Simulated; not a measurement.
**cubic KMgF3 (1 1 0) on cubic KTaO3 (1 1 0) (film strained to the substrate, faces as cut)**

A periodic stack without vacuum, cubic KMgF3 (1 1 0) on cubic KTaO3 (1 1 0) (film strained to the substrate, faces as cut): substrate slab K4Ta4O14, film K4Mg4F10, surface cells [[0, 1], [-1, 0]] and [[0, 1], [-1, 0]], film strained by -0.7 and -0.7 %, faces O/O and FKMg/FKMg as cut (the like faces put both slabs off their bulk formulas, which leaves the stack short of electrons: it is metallic in this run, with holes in oxygen states of the KTaO3 side).

The start was prepared with a machine-learned potential, and the result is one local minimum, with the in-plane cell held and forces under 0.04 eV/Å; the film can end far from its bulk form.

The numbers are results of PBE (plane waves to 420 eV, PAW), not measurements. No spin–orbit coupling; the runs are not spin-polarised; PBE gaps are too small against experiment. Its k-point mesh 4×6×1, Fermi–Dirac width 0.05 eV.

- interface area: 22.9 Å²
- period: 23.55 Å
- gaps between the outermost planes at the two interfaces: 1.68 and 1.68 Å
- K–O contacts across the interfaces within 1.22 times the sum of covalent radii: 8, mean 3.08 Å
- Mg–O contacts across the interfaces within 1.22 times the sum of covalent radii: 4, mean 2.14 Å
- K–K contacts across the interfaces within 1.22 times the sum of covalent radii: 2, mean 3.14 Å
- Mg–Ta contacts across the interfaces within 1.22 times the sum of covalent radii: 2, mean 3.02 Å

```
CELL_PARAMETERS angstrom
      5.69165    -0.00036    -0.00107
      0.00001     4.02419     0.14110
     -0.00582    -0.83794    23.53522
ATOMIC_POSITIONS crystal
  K  0.30985 0.13445 0.09232
  Ta 0.80990 0.63450 0.09058
  O  0.57690 0.63456 0.03382
  O  0.04356 0.63460 0.03400
  O  0.80987 0.13457 0.10099
  K  0.81015 0.13472 0.21725
  Ta 0.31011 0.63472 0.21633
  O  0.06485 0.63461 0.15822
  O  0.55520 0.63462 0.15817
  O  0.31023 0.13468 0.21848
  K  0.31033 0.13491 0.34007
  Ta 0.81028 0.63493 0.34101
  O  0.56034 0.63476 0.27866
  O  0.06033 0.63476 0.27867
  O  0.81038 0.13485 0.33886
  K  0.81040 0.13513 0.46501
  Ta 0.31042 0.63511 0.46675
  O  0.05561 0.63495 0.39914
  O  0.56526 0.63495 0.39913
  O  0.31044 0.13501 0.45634
  O  0.54393 0.63509 0.52341
  O  0.07727 0.63503 0.52343
  K  0.81090 0.13457 0.59834
  Mg 0.31083 0.63480 0.59491
  F  0.31082 0.13484 0.60048
  K  0.31094 0.13490 0.71716
  Mg 0.81092 0.63490 0.71775
  F  0.56486 0.63484 0.65568
  F  0.05708 0.63485 0.65573
  F  0.81094 0.13490 0.71778
  K  0.81100 0.13499 0.84017
  Mg 0.31100 0.63501 0.83958
  F  0.06087 0.63495 0.77869
  F  0.56088 0.63495 0.77864
  F  0.31098 0.13500 0.83955
  K  0.31122 0.13536 0.95900
  Mg 0.81101 0.63503 0.96242
  F  0.55729 0.63503 0.90158
  F  0.06506 0.63503 0.90167
  F  0.81105 0.13498 0.95685
```
